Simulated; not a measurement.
The starting structures come from a database of crystals and need not be the phases stable at ambient conditions.

 Where the default PAW files enter, the runs use the earlier of the program's two default sets.

```yaml
crystal:
  lattice:
    - [5.26859, 0.00000, 0.00000]
    - [0.00000, 5.26859, 0.00000]
    - [2.63429, -2.63429, 5.29582]
  atoms:
    - { symbol: Zn, position: [0.00000, 0.00000, 0.00000] }
    - { symbol: Cu, position: [0.75000, 0.75000, 0.50000] }
    - { symbol: Cu, position: [0.25000, 0.25000, 0.50000] }
    - { symbol: Ge, position: [0.50000, 0.50000, 0.00000] }
    - { symbol: S, position: [0.12988, 0.87012, 0.25470] }
    - { symbol: S, position: [0.87012, 0.61542, 0.74530] }
    - { symbol: S, position: [0.61542, 0.38458, 0.25470] }
    - { symbol: S, position: [0.38458, 0.12988, 0.74530] }
```

Space group of this cell: I-42m. The cell is taken as given; by PBEsol its mean pressure is -0.8 GPa.

Calculation: PBEsol (plane waves, PAW).

The current runs along the normal of the first two printed vectors; no spin-orbit coupling. Scaled by the factor s: both lengths across the current (ions clamped). The meshes follow the cell: 8×8×8 and 6×6 across at s = 0.98, 6×6×6 and 6×6 across at s = 1.00, 6×6×6 and 6×6 across at s = 1.02.

| s | mean pressure (GPa) | slowest mid-gap decay constant κ (1/Å) |
|---|---|---|
| 0.98 | 2.9 | 0.095 |
| 1.00 | -0.8 | 0.072 |
| 1.02 | -3.8 | ? |

Question: Take the slope of the slowest mid-gap decay constant κ against ln s from the two given rows, extrapolate to s = 1.02, and say what the run there gives.

Answer: Slope = (0.095 − 0.072) / ln 0.98 = -1.14 1/Å. The line gives 0.072 + (-1.14) × ln 1.02 = 0.049 1/Å. The run gives 0.048 1/Å, 0.001 1/Å under the line, 6 % of the predicted step.
